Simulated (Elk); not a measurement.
# Several settings converged on Cd (P-3m1, 2 atoms in the cell)

```xyz
2
Lattice="1.4855 -2.5730 0.0000 1.4855 2.5730 0.0000 0.0000 0.0000 5.6031" Properties=species:S:1:pos:R:3 pbc="T T T"
Cd     1.4855     0.8577     1.4508
Cd     1.4855    -0.8577     4.2024
```

Base method: PBE, all-electron FP-LAPW, Elk's shipped species files, APW+lo basis with extra local orbitals (Elk).

Base settings: xctype = 20; rgkmax = 7.5; swidth = 0.00367493 Ha; ngridk = 6 6 3; gmaxvr = 16 1/bohr; nxlo = 2; lorbcnd = true; lmaxi = 3; maxscl = 100.

**The k-point mesh**

The second cell is the first with its lattice scaled by 0.98.

Only quantities that move along the ladder and can be compared are tabulated.

```csv
ngridk,free energy less the last step's (meV/atom),energy of the compressed cell less the first (meV/atom)
2 2 1,765.89,103.15
3 3 2,232.23,78.70
5 5 2,86.46,54.42
6 6 3,-0.88,45.23
7 7 3,-26.10,41.89
8 8 4,14.46,43.97
12 12 6,2.90,42.30
13 13 6,-3.51,42.32
16 16 8,0.00,41.96
```

Coarsest ngridk that holds the energy of the compressed cell less the first within 1 meV/atom of the last step, with all finer ones: 12 12 6; the step before is off by 2.0 meV/atom.

Coarsest ngridk that holds the free energy within 5 meV/atom: not settled: the last two steps still differ by 3.5 meV/atom, over half the tolerance, so the ladder does not show it.

**The k-point mesh at a smearing width of 0.3 eV**

In this ladder: swidth = 0.0110248 Ha.

Only quantities that move along the ladder and can be compared are tabulated.

```tsv
ngridk	free energy less the last step's (meV/atom)
5 5 2	66.75
5 5 3	14.19
7 7 3	-23.86
8 8 4	10.13
11 11 6	2.42
14 14 7	0.19
17 17 8	0.00
```

Coarsest ngridk that holds the free energy within 2 meV/atom of the last step, with all finer ones: 14 14 7; the step before is off by 2.4 meV/atom.

**The number of bands**

The mesh stays at the base's, so the ladder's end is converged at best in this setting alone.

Only quantities that move along the ladder and can be compared are tabulated.

```csv
nempty,free energy less the last step's (meV/atom)
0.5 per atom,0.81
1.5 per atom,0.00
2.5 per atom,0.00
4.5 per atom,0.00
7.5 per atom,0.00
15.5 per atom,0.00
```

Coarsest nempty that holds the free energy within 0.5 meV/atom of the last step, with all finer ones: 1.5 per atom; the step before is off by 0.81 meV/atom.

On the base run: the starting cell has typed, rounded lattice constants, without a prior relaxation at this level. Its lattice was rescaled by up to half a per cent. One atom was moved a little off its site on purpose. Values depend on the basis (sphere radii, cutoffs, local orbitals), which need not be converged. Without a gap this mesh is coarse (it stands for a supercell whose shortest vector is 17 Å).
